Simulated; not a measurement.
# Band gap of SnSe (Cmcm, No. 63, 4 atoms in the cell; start mp-2168; a measured phase of this formula has another space group) at several levels of theory

No measured value is used here.

| level (code) | value (eV) | cell (Å³/atom) |
|---|---|---|
| LDA | 0.09 | 24.80 |
| PBE | 0.45 | 27.73 |
| PBEsol | 0.18 | 25.52 |
| PBE-D3(BJ) | 0.26 | 25.86 |
| PBE-D4 | 0.25 | 25.82 |

Computed values are for a static lattice. Spin–orbit coupling is included only where a level's name says +SOC; with heavier elements it mostly lowers gaps and can invert bands.  LDA, PBE, PBEsol, PBE-D3(BJ), PBE-D4: the gap is read on the k mesh or supercell of the run alone and can be too large. LDA, PBE, PBEsol, PBE-D3(BJ), PBE-D4: the relaxation could not lower the start's symmetry, so the cell can be a saddle point above a distorted one. PBE-D3(BJ), PBE-D4: a distance lies near a switch of the dispersion term, which can move the cell. Each level is taken at its own relaxed cell. The program's density-functional and Hartree–Fock values are scalar-relativistic unless marked +SOC, with PAW data made under PBE.

A start named mp-… is a Materials Project structure, which need not be a measured phase.

The program is a code for electronic structure.
